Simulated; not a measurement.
Take BAs in the zinc blende structure (space group F-43m, No. 216; a = 4.809 Å) as the base. Axes: x, y, z lie along the cube axes.

The values are results of plane-wave PAW DFT at the PBE level (unnamed code 420 eV), no SOC, not measurements.

Strains are applied to the cell and any free atomic positions relax; under biaxial strain the out-of-plane vector relaxes too.

One change was made to it. Results:

The pressure (mean of the normal stresses, compression positive) goes from zero to 1.01 GPa; the valence-band top at Γ (three highest levels, from the VBM) goes from 0.00, 0.00, 0.00 eV to 0.00, 0.00, -0.04 eV; the energy rises by 0.6 meV/atom.

### Question
What was done to the base?
A. biaxial strain +0.83 %, plane normal [111], relaxed out of plane
B. biaxial strain −0.42 %, plane normal [111], relaxed out of plane
C. biaxial strain +2.50 %, plane normal [111], relaxed out of plane
D. biaxial strain +1.67 %, plane normal [111], relaxed out of plane
E. biaxial strain −1.67 %, plane normal [111], relaxed out of plane

### Answer
B, biaxial strain −0.42 %, plane normal [111], relaxed out of plane. For comparison, the valence-band top at Γ in the other runs: biaxial strain +0.83 %, plane normal [111], relaxed out of plane gives 0.00, -0.07, -0.07 eV; biaxial strain +2.50 %, plane normal [111], relaxed out of plane gives 0.00, -0.17, -0.17 eV; biaxial strain +1.67 %, plane normal [111], relaxed out of plane gives 0.00, -0.12, -0.12 eV; biaxial strain −1.67 %, plane normal [111], relaxed out of plane gives 0.00, 0.00, -0.18 eV.

The levels and masses belong to the bands next to the band gap. No phonon test of stability was made.
